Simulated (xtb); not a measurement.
xtb 6.7.1, GFN2-xTB: Ti(NH2)(OSiH3)2(Cp) ([NH2][Ti+]([O][SiH3])[O][SiH3].c1cc[cH-]c1), 24 atoms. The geometry is a generated start, not checked to be a minimum at this level.

```json
{
 "run_flags": "--grad",
 "method": "GFN2-xTB",
 "--acc": "1 (default)",
 "--etemp (K)": "300 (default)",
 "basis_functions": "75",
 "valence_electrons": "62"
}
```

```xyz
24

Ti    -0.0781     0.2375     0.1974
N      0.2837     2.0094    -0.1701
H      0.6773     2.2829    -1.0721
H      0.1801     2.8466     0.4015
O     -1.0503    -0.1967    -1.2036
Si    -1.0886    -0.3362    -2.7946
H     -0.5147     0.8775    -3.4250
H     -2.5088    -0.4652    -3.1686
H     -0.3369    -1.5334    -3.2194
O      1.4690    -0.5011    -0.1850
Si     2.6486    -0.7628    -1.2310
H      3.9009    -0.3148    -0.5861
H      2.4317    -0.0032    -2.4829
H      2.7078    -2.2096    -1.5103
C     -0.1919     0.7037     2.4724
C      0.1980    -0.6460     2.3518
C     -0.8556    -1.3525     1.7295
C     -1.9106    -0.4427     1.4936
C     -1.4991     0.8300     1.9404
H      0.3537     1.4748     3.0036
H      1.1059    -1.0847     2.7504
H     -0.9017    -2.4276     1.5877
H     -2.8973    -0.7000     1.1253
H     -2.1230     1.7143     1.9951
```

Charge 0 and multiplicity 1 are set for this test and not shown to be the ground state.

One run each on 1 thread. Values of broydamp tried: 0.02, 0.05, 0.1, 0.2, 0.4 (default), 0.6, 0.8, 1.

Question: Which value of broydamp needs the fewest SCC iterations, and what happens away from it?

Answer: Fewest SCC iterations, within one of each other: 0.2 with 16, 0.4 (default) with 15, 0.6 with 16. The count rises to 26 at 0.02. All converge to one solution.

```tsv
broydamp	SCC iterations	end
0.02	26	same solution
0.05	23	same solution
0.1	19	same solution
0.2	16	same solution
0.4 (default)	15	same solution
0.6	16	same solution
0.8	17	same solution
1	18	same solution
```
